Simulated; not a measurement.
Take Al2Au (space group Fm-3m, No. 225; relaxed with 0.1 eV smearing) as the base.

```
CELL_PARAMETERS angstrom
      0.00000     3.03053     3.03053
      3.03053     0.00000     3.03053
      3.03053     3.03053     0.00000
ATOMIC_POSITIONS crystal
  Al 0.25000 0.25000 0.25000
  Al 0.75000 0.75000 0.75000
  Au 0.00000 0.00000 0.00000
```

Cartesian axes are those of the cell as printed.

Computed with PBE (plane waves to 420 eV, PAW, no SOC).

Perturbation: the cell is stretched by 1.66 % along z with no lateral relaxation, atoms relaxed at fixed cell.

### Question
Predict the stress tensor and what it implies for the stiffness.

### Answer
Stress of the strained cell less that of the base (GPa, compression positive):
```
   -1.4     0.0     0.0
    0.0    -1.4     0.0
    0.0     0.0    -2.2
```

Then −Δσ_ii/ε with ε = 0.0166 gives secant stiffness values (nonlinear terms included at this strain): C33 ≈ 132 GPa, C13 ≈ 83 GPa and C23 ≈ 83 GPa.

No phonon test of stability was made.

The program is a first-principles code.
